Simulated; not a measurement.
Computed paths: interstitial Cu in Al2ZnSe4 (I-4), charge state +1

Consider interstitial Cu in Al2ZnSe4 (I-4), charge state +1. Calculation: PBE, PAW (plane waves to 420 eV).

Settings: 56 host sites, the relaxed PBE lattice, the Γ point alone, smearing 0.01 eV, spin-restricted, no image-charge correction. No zero-point or tunnelling terms. The charge state is imposed; whether it is stable for some Fermi level was not computed. Sites that were not tried may lie lower.

Barriers: single points on a 2×2×2 k-point mesh shifted by half a step at the bands' geometries (they differ from the bands' own by up to 0.05 eV, and are uncertain by about as much).

```tsv
Route	Start site over the lowest site run (eV)	Hop (Å)	Forward barrier (eV)	Backward barrier (eV)	Neighbours at the start	Neighbours at the saddle	Saddle order	Forward, on the band's own sampling (eV)
a direct jump of one Cu atom	0.00	2.90	1.02	0.18	4 Se at 2.43 Å	Al at 2.67; Se at 2.37, Se at 2.40, Se at 2.43; Zn at 2.63 Å	first order	0.96
```

Paths come from nudged elastic bands with a climbing image.
